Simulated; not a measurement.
# ScCl3 (R-3, No. 148): band gap by level of theory

No measured value is used here.

| level (code) | value (eV) | cell (Å³/atom) |
|---|---|---|
| LDA | (withheld) | 23.78 |
| PBEsol | 3.88 | 27.58 |
| r²SCAN | 4.25 | 27.15 |
| r²SCAN-D4 | 4.16 | 26.07 |
| r²SCAN+rVV10 | (withheld) | 25.56 |
| HSE06 | 5.35 | 27.15 |
| PBE0 | 6.11 | 27.15 |

Problem. What belongs in the gaps?

Solution. 
- LDA, value (eV): 3.46
- r²SCAN+rVV10, value (eV): 4.09

Computed values are for a static lattice.  LDA, PBEsol, r²SCAN, r²SCAN-D4, r²SCAN+rVV10, HSE06, PBE0: the gap is read on the k mesh or supercell of the run alone and can be too large. Values are at the level's own relaxed cell; HSE06 at the r²SCAN cell; PBE0 at the r²SCAN cell. K meshes differ between the levels. The program's density-functional and Hartree–Fock values are scalar-relativistic unless marked +SOC, with PAW data made under PBE.
